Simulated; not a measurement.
Symmetric slabs, relaxed from ideal cuts in 1x1 cells, of elemental solids: work function (eV) by functional, in the program (plane waves, PAW). All structures are PBE's; the other columns are single points with references at the same level. No spin-orbit coupling, Hubbard U or dispersion.

```csv
system,PBE,LDA,PBEsol,RPBE,r2SCAN
"fcc Ir (110), ideal cut with outer spacing 1.37 Å",4.86,5.23,4.98,4.70,4.84
"fcc Pd (110), ideal cut with outer spacing 1.39 Å",4.75,5.15,___,4.57,4.73
"hcp Ru (10-13), ideal cut with outer spacing 0.20 Å",4.47,4.82,4.58,4.30,___
"bcc V (100), ideal cut with outer spacing 1.50 Å",3.75,4.01,3.83,3.60,3.73
"fcc Pb (110), ideal cut with outer spacing 1.78 Å",3.73,4.04,3.82,3.60,3.81
"hcp Sc (10-11), ideal cut with outer spacing 0.42 Å",3.38,3.53,___,3.29,___
"bcc Ta (110), ideal cut with outer spacing 2.35 Å",4.72,4.95,4.81,4.60,4.82
"hcp Sc (11-21), ideal cut with outer spacing 0.79 Å",3.08,___,3.12,2.97,3.09
"bcc Nb (111), ideal cut with outer spacing 0.96 Å",3.79,4.06,3.87,3.64,3.77
"hcp Co, ferromagnetic (11-21), ideal cut with outer spacing 0.60 Å",4.30,4.65,4.39,4.14,–
"fcc Pb (100), ideal cut with outer spacing 2.52 Å",3.72,___,3.81,3.57,3.79
"fcc La (100), ideal cut with outer spacing 2.64 Å",2.83,3.06,2.89,2.70,2.78
```

Q: What belongs in the gaps?

A: 
- fcc Pd (110), ideal cut with outer spacing 1.39 Å, PBEsol: 4.86
- hcp Ru (10-13), ideal cut with outer spacing 0.20 Å, r2SCAN: 4.45
- hcp Sc (10-11), ideal cut with outer spacing 0.42 Å, PBEsol: 3.43
- hcp Sc (10-11), ideal cut with outer spacing 0.42 Å, r2SCAN: 3.45
- hcp Sc (11-21), ideal cut with outer spacing 0.79 Å, LDA: 3.25
- fcc Pb (100), ideal cut with outer spacing 2.52 Å, LDA: 4.03

The rows are a random draw from the class, without slabs that broke up, higher cuts of a face and adsorbates that left their site. Mean shift from PBE over these rows: LDA 0.28 eV (from 0.15 to 0.40, 12 rows); PBEsol 0.08 eV (from 0.05 to 0.11, 12 rows); RPBE -0.14 eV (from -0.19 to -0.09, 12 rows); r2SCAN 0.02 eV (from -0.05 to 0.10, 11 rows).

The program is a quantum-chemistry and plane-wave code.
